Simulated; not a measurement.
H2 on the 1x1 (111) surface of ScAl3 (cut with top plane 3 Al + Sc), one in a 1x1 cell, energies for each (29.2 Å²). Energies are against H2(g), without zero-point or thermal terms; each row is named by its start.

Host crystal: ScAl3, a metal or without a clear band gap (PBE).

Calculation: PBE with D3(BJ) dispersion (plane waves to 420 eV, PAW).

Slab: 18 atoms with the H2, 7.4 Å thick at the start under the adsorbate (thin: gaps and levels are the slab's own); k 6x6x1, smearing 0.1 eV, dipole-corrected; 8 atoms held, the rest relaxed; each run with such symmetry as its start has; no spin, no spin-orbit, no U.

A negative adsorption energy means that the adsorbate is more stable on the surface than in its reference. Starts that drift may end in the same place. Heights count from the mean of the host atoms within 0.3 Å of the top one. Height, nearest host atom and drift are those of one H atom, not of the molecule's centre. From top Al the H2 turned almost upright and this H is the upper one, with its partner 0.75 Å away, towards the surface; from the other two starts it lies flat.

```json
[
 {"starting site": "top Al", "E_ads (eV)": "-0.05", "height (Å)": "…", "nearest host atom (Å)": "Al 3.89", "bonded to": "none within bonding distance", "Δ work function (eV)": "-0.02", "lateral drift (Å)": "0.2"},
 {"starting site": "top Sc", "E_ads (eV)": "-0.38", "height (Å)": "2.01", "nearest host atom (Å)": "Sc 2.15", "bonded to": "Sc", "Δ work function (eV)": "-0.23", "lateral drift (Å)": "0.0"},
 {"starting site": "hollow Al-Al-Sc over Al at depth 4.9 Å", "E_ads (eV)": "-0.38", "height (Å)": "2.01", "nearest host atom (Å)": "Sc 2.15", "bonded to": "Sc", "Δ work function (eV)": "-0.23", "lateral drift (Å)": "1.7"}
]
```

**Question.** What belongs in the gaps?

**Answer.** 
- top Al, height (Å): 3.92 (the upper H of the upright molecule)
